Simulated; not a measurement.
TiO2: response to strain

Start from TiO2 in the anatase structure (space group I4_1/amd, No. 141; a = 3.798 Å, c = 9.704 Å). Axes: x, y, z lie along a, b, c of the conventional cell.

Strains are applied to the cell and any free atomic positions relax; under biaxial strain the out-of-plane vector relaxes too.

Levels (PAW, earlier PAW set): PBE (420 eV, without spin-orbit coupling); PBEsol (420 eV, no spin-orbit coupling).

The base cell above is that of PBE; each level relaxes its own structures.

```tsv
case	band gap, PBE	band gap, PBEsol
biaxial strain −4.24 %, plane normal [001], relaxed out of plane	2.52 eV	2.54 eV
biaxial strain −3.66 %, plane normal [001], relaxed out of plane	2.48 eV	2.51 eV
biaxial strain +0.75 %, plane normal [001], relaxed out of plane	2.06 eV	___
isotropic strain −5.69 %	2.31 eV	___
isotropic strain +0.20 %	2.12 eV	___
uniaxial strain ε_zz = +5.33 %	2.22 eV	2.24 eV
tensor shear ε_xy = −3.20 %	2.09 eV	___
tensor shear ε_xz = +3.65 %	2.15 eV	2.13 eV
```

Problem. What belongs in the blanks?

Solution. 
- biaxial strain +0.75 %, plane normal [001], relaxed out of plane, band gap, PBEsol: 2.04 eV
- isotropic strain −5.69 %, band gap, PBEsol: 2.24 eV
- isotropic strain +0.20 %, band gap, PBEsol: 2.11 eV
- tensor shear ε_xy = −3.20 %, band gap, PBEsol: 2.07 eV

The two levels differ by at most about 0.07 eV. Near ties aside, they put the cases in the same order.

Whether these cells are dynamically stable was not tested. All final runs are without spin polarisation.
